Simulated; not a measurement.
CsCl-type FeAl, treated with PBE-D4 (plane waves, PAW).

Settings: plane-wave cutoff 520 eV, 18×18×18 k mesh, Fermi–Dirac smearing 0.05 eV, no spin polarisation, scalar-relativistic PAW data made under PBE.

A third-order Birch–Murnaghan fit to the energies gives V0 = 11.476 Å³/atom, B0 = 193 GPa, B′ = 4.2.

| V (Å³/atom) | P (GPa) |
|---|---|
| 10.788 | 13.58 |
| 11.017 | ? |
| 11.247 | ? |
| 11.477 | -0.02 |
| 11.706 | -3.68 |
| 11.936 | -6.97 |
| 12.165 | ? |

Problem. Estimate the withheld pressures from this fit; the answers are the runs' own values.

Solution. 
- 11.017, P (GPa): 8.56
- 11.247, P (GPa): 4.05
- 12.165, P (GPa): -9.94

The formula P = (3/2) B0 (x^(7/3) − x^(5/3)) [1 + (3/4)(B′ − 4)(x^(2/3) − 1)] with x = V0/V meets the computed pressures within 0.03 GPa when these rounded values are put in.

Measured, for comparison: bulk modulus 152 GPa (room temperature, no zero-point or thermal correction; as tabulated in Yamada et al. (2019), arXiv:1910.09660); equilibrium volume per atom 12.32 Å³/atom (room temperature, no zero-point or thermal correction; as tabulated in Liu et al. (2023), doi:10.1107/s2414314623010659). Computed (rounded) less measured: bulk modulus +27 %; the computed equilibrium volume is the smaller one. The run is non-magnetic, whereas PBE favours a ferromagnetic state for ordered FeAl, so these differences aren't those of the functional's own ground state.

Computed values are for the static lattice.
